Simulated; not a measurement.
The slab is rutile SnO2(110), 1x3 cell, 3 trilayers, lowest trilayer fixed; cell 6.8 x 9.7 Å; about 9 Å thick over the host's atoms, 18 atoms held. Method: PBE-D3(BJ) (plane waves to 420 eV, PAW). k mesh 2 x 2 x 1. The slab states were run without spin polarisation. No spin-orbit coupling. Results hold for this slab, coverage and mesh. Each barrier is the saddle point's height over the relaxed start (climbing-image NEB, finished by a saddle search where needed); no vibrational corrections are included. A partial Hessian shows a single imaginary mode at the top, within the atoms moved. The ends were relaxed from one prepared geometry each.

Step: CH4 dissociates at its C-H bond, C on Sn and H on O (to an O site 3.7 Å from the first).

Start:

```csv
atom,x (Å),y (Å),z (Å)
Sn(2),-0.003,1.613,9.250
O(3),-4.651,1.607,9.285
O(4),-2.132,1.608,9.279
O(18),-0.003,3.232,10.450
Sn(19),-3.392,3.231,9.083
Sn(20),-0.003,4.850,9.249
O(21),-4.651,4.854,9.286
O(22),-2.133,4.854,9.283
O(23),0.001,3.231,7.802
O(24),-3.394,3.231,7.055
C(a0),-3.395,3.178,12.087
H(a1),-2.460,3.257,11.508
H(a2),-4.334,3.254,11.512
H(a3),-3.393,4.003,12.808
H(a4),-3.391,2.211,12.601
```

End:

```csv
atom,x (Å),y (Å),z (Å)
Sn(2),-0.011,1.524,9.115
O(3),-4.697,1.551,9.172
O(4),-2.103,1.550,9.167
O(18),0.042,3.230,10.451
Sn(19),-3.406,3.230,9.328
Sn(20),-0.011,4.937,9.115
O(21),-4.697,4.910,9.173
O(22),-2.103,4.911,9.168
O(23),0.008,3.231,7.861
O(24),-3.397,3.231,7.157
C(a0),-3.385,3.230,11.494
H(a1),-0.564,3.230,11.211
H(a2),-4.427,3.244,11.828
H(a3),-2.866,4.125,11.855
H(a4),-2.890,2.321,11.854
```

Q: Give the geometry at the top of the path.

A: 
```
atom    x (Å)  y (Å)  z (Å)
------  -----  -----  -----
Sn(2)    0.05   1.58   9.19
O(3)    -4.60   1.62   9.40
O(4)    -2.06   1.54   9.03
O(18)   -0.27   3.23  10.41
Sn(19)  -3.26   3.23   9.19
Sn(20)   0.05   4.88   9.19
O(21)   -4.60   4.84   9.40
O(22)   -2.07   4.92   9.03
O(23)    0.14   3.23   7.82
O(24)   -3.41   3.23   7.10
C(a0)   -2.68   3.22  11.56
H(a1)   -1.58   3.23  10.84
H(a2)   -3.79   3.27  11.52
H(a3)   -2.40   4.10  12.15
H(a4)   -2.47   2.29  12.10
```
It lies 0.54 eV over the start.
